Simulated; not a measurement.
```
CELL_PARAMETERS angstrom
      3.27111     0.00000     0.00000
     -1.63556     2.83287     0.00000
      0.00000     0.00000    21.35000
ATOMIC_POSITIONS crystal
  Zn 0.33333 0.66667 0.41834
  O  0.66667 0.33333 0.41734
  B  0.33333 0.66667 0.58228
  P  0.66667 0.33333 0.58204
```

Levels used, each named beside its values: PBE+D3(BJ) (plane waves to 420 eV, PAW); PBE+D3(BJ) with spin-orbit coupling (plane waves to 420 eV, PAW); HSE06 (plane waves to 420 eV, PAW). Geometries and values that name no level are of the first. Values not marked SOC have no spin–orbit coupling; PBE gaps are too small against experiment. Its k-point mesh 12×12×1, Fermi–Dirac width 0.01 eV. HSE06 ran on meshes of its own (9×9×1); its edges and gaps are taken over the mesh and over extra points off it, mostly where PBE has its edges. A dipole correction is on.

Name the layers and their stacking, and give its binding, gap and band alignment.

BP-ML (1×1) on ZnO-ML (1×1), started at parallel, no shift (BP-ML is planar boron phosphide; facing B atop Zn and P atop O, held by symmetry; ZnO-ML and BP-ML a predicted or substrate-bound sheet, here free; layers strained to one cell).
The step of the vacuum level across the stack (top less bottom) is -0.16 eV, the in-plane strain of BP-ML against the same sheet relaxed alone is +2.0 % and the interaction energy of the frozen layers is -15.7 meV/Å². The interaction energy without the D3 term at this geometry comes out as +2.7 meV/Å² and the PBE gap over the mesh and listed points off it comes out as 0.70 eV, indirect (lowest direct gap 0.72 eV). The valence and conduction edges under the vacuum level of the lower face is 5.24 and 4.54 eV, the HSE06 gap at the same geometry is 1.20 eV and the PBE+SOC gap at the same geometry is 0.66 eV. The valence and conduction offsets, upper less lower, from the shift of the potential inside the sheets is -0.16 and -0.87 eV, the pair of offsets from the separate layers' vacuum levels is -0.11 and -0.81 eV and the alignment is type II (staggered).
